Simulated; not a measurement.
A 54-atom cell of P on the Nb site in bcc Nb, charge 0, off equilibrium (a step of a relaxation). These are PBE, PAW (plane waves to 420 eV) values and carry that method's errors. 4×4×4 shifted k-points, no spin polarisation. The relaxation began from host sites. No random moves were made, so the site's symmetry is held.

```
54
Lattice="9.933 0.000 0.000 0.000 9.933 0.000 0.000 0.000 9.933" Properties=species:S:1:pos:R:3 pbc="T T T"
P      0.000     0.000     0.000
Nb     1.655     1.655     1.655
Nb     0.000     0.000     3.311
Nb     1.655     1.655     4.966
Nb     0.000     0.000     6.622
Nb     1.655     1.655     8.277
Nb     0.000     3.311     0.000
Nb     1.655     4.966     1.655
Nb     0.000     3.311     3.311
Nb     1.655     4.966     4.966
Nb     0.000     3.311     6.622
Nb     1.655     4.966     8.277
Nb     0.000     6.622     0.000
Nb     1.655     8.277     1.655
Nb     0.000     6.622     3.311
Nb     1.655     8.277     4.966
Nb     0.000     6.622     6.622
Nb     1.655     8.277     8.277
Nb     3.311     0.000     0.000
Nb     4.966     1.655     1.655
Nb     3.311     0.000     3.311
Nb     4.966     1.655     4.966
Nb     3.311     0.000     6.622
Nb     4.966     1.655     8.277
Nb     3.311     3.311     0.000
Nb     4.966     4.966     1.655
Nb     3.311     3.311     3.311
Nb     4.966     4.966     4.966
Nb     3.311     3.311     6.622
Nb     4.966     4.966     8.277
Nb     3.311     6.622     0.000
Nb     4.966     8.277     1.655
Nb     3.311     6.622     3.311
Nb     4.966     8.277     4.966
Nb     3.311     6.622     6.622
Nb     4.966     8.277     8.277
Nb     6.622     0.000     0.000
Nb     8.277     1.655     1.655
Nb     6.622     0.000     3.311
Nb     8.277     1.655     4.966
Nb     6.622     0.000     6.622
Nb     8.277     1.655     8.277
Nb     6.622     3.311     0.000
Nb     8.277     4.966     1.655
Nb     6.622     3.311     3.311
Nb     8.277     4.966     4.966
Nb     6.622     3.311     6.622
Nb     8.277     4.966     8.277
Nb     6.622     6.622     0.000
Nb     8.277     8.277     1.655
Nb     6.622     6.622     3.311
Nb     8.277     8.277     4.966
Nb     6.622     6.622     6.622
Nb     8.277     8.277     8.277
```

### Question
Which atoms (counted from 1) feel the largest forces, and how much energy is released by the end of this relaxation?

### Answer

```tsv
atom	Fx	Fy	Fz	size (eV/Å)
Nb2	-0.18	-0.18	-0.18	0.31
Nb6	-0.18	-0.18	0.18	0.31
Nb14	-0.18	0.18	-0.18	0.31
Nb18	-0.18	0.18	0.18	0.31
Nb50	0.18	0.18	-0.18	0.31
Nb54	0.18	0.18	0.18	0.31
Nb42	0.18	-0.18	0.18	0.31
Nb38	0.18	-0.18	-0.18	0.31
```
Relaxation lowers the energy by 0.067 eV.
